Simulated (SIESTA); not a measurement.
A self-consistent single point of the (110) slab of Nb (cut from a parent of space group no. 229; 4 atoms in the cell) with SIESTA.

Method: GGA PBE, numerical atomic orbitals DZP, PseudoDojo PBE standard norm-conserving potentials (rewritten from UPF to PSML) (SIESTA).

```
Nb
1.0
    2.87217     0.00000     0.00000
   -3.82956     2.70791     0.00000
    0.00000     0.00000    21.03530
Nb
4
Cartesian
  0.00000   0.00000   7.00000
  0.95739   1.35396   9.34510
 -0.95739   2.70791  11.69020
  0.95739   1.35396  14.03530
```

Reference input (self-consistent single point, DFT, GGA PBE, numerical atomic orbitals DZP, PseudoDojo PBE standard norm-conserving potentials (rewritten from UPF to PSML)): XC.functional = GGA; XC.authors = PBE; potentials = PseudoDojo PBE standard; PAO.BasisSize = DZP; PAO.EnergyShift = 0.005 Ry; MeshCutoff = 300 Ry; kgrid.MonkhorstPack = 9 9 1; OccupationFunction = FD; ElectronicTemperature = 100 meV; MaxSCFIterations = 150; SCF.Mixer.Method = Broyden; SCF.Mixer.Weight = 0.2. This run's input differs from it in these lines:

```diff
@@ -29,4 +29,4 @@
 %block kgrid.MonkhorstPack
-    9   0   0  0.0
-    0   9   0  0.0
+   31   0   0  0.0
+    0  31   0  0.0
     0   0   1  0.0
```

Output, abridged:

```
        iscf     Eharris(eV)        E_KS(eV)     FreeEng(eV)     dDmax    Ef(eV) dHmax(eV)
   scf:    1    -6720.602770    -6763.116198    -6763.280400  0.661015 -3.879889 17.347174
   scf:    2    -5846.446530    -6495.598773    -6495.752422  0.995954 -2.440263109.920329
   scf:    3    -6804.987783    -6773.769746    -6773.955491  0.623955 -3.969588  8.431830
   scf:    4    -6772.945933    -6773.641144    -6773.835812  0.227240 -4.509919  8.681034
   scf:    5    -6775.504183    -6775.389320    -6775.576822  0.077613 -4.702832  0.714307
   [... 4 lines left out ...]
   scf:   10    -6775.417190    -6775.417203    -6775.604384  0.000869 -4.551553  0.004848
   scf:   11    -6775.417202    -6775.417203    -6775.604393  0.000563 -4.550415  0.003417
   scf:   12    -6775.417192    -6775.417197    -6775.604395  0.000199 -4.550055  0.001645
   scf:   13    -6775.417189    -6775.417193    -6775.604395  0.000071 -4.550010  0.000979
SCF Convergence by DM+H criterion
max |DM_out - DM_in|         :     0.0000705095
max |H_out - H_in|      (eV) :     0.0009793203
SCF cycle converged after 13 iterations

Using DM_out to compute the final energy and forces

siesta: E_KS(eV) =            -6775.4172

siesta: E_KS - E_eggbox =     -6775.4172

siesta: Atomic forces (eV/Ang):
     1    0.000000    0.000000    0.401645
     2    0.000000    0.000000   -0.368149
     3   -0.000000   -0.000000    0.368167
     4    0.000000   -0.000000   -0.401663
   Tot   -0.000000   -0.000000    0.000000
   Max    0.401663
   Res    0.222436    sqrt( Sum f_i^2 / 3N )
   Max    0.401663    constrained

Stress tensor Voigt[x,y,z,yz,xz,xy] (kbar):       44.46       39.59       19.22        0.00       -0.00       -6.70
(Free)E + p*V (eV/cell)    -6779.1195
   [... lines left out ...]
siesta: FreeEng =     -6775.604395
   [... lines left out ...]

siesta: Cell volume =        163.603938 Ang**3

siesta: Pressure (static):
siesta:                Solid            Molecule  Units
siesta:          -0.00023401         -0.00019046  Ry/Bohr**3
siesta:          -0.02148539         -0.01748714  eV/Ang**3
siesta:         -34.42339220        -28.01749248  kBar

siesta: Electric dipole (a.u.)  =    0.000000    0.000000    0.000076
siesta: Electric dipole (Debye) =    0.000000    0.000000    0.000193
```

The run converged in 13 iterations. Against the reference run the free energy hardly moves (within 1 meV/atom) and the largest force goes from 0.364 to 0.402 eV/Å.

The starting cell has typed, rounded lattice constants, without a prior relaxation at this level. The slab is cut from that crystal, and its faces are unrelaxed. Its lattice was rescaled by up to half a per cent. Spin polarisation is off. Values carry the incompleteness of an atom-centred basis.

Cost on one core of a shared machine: roughly 3 min.
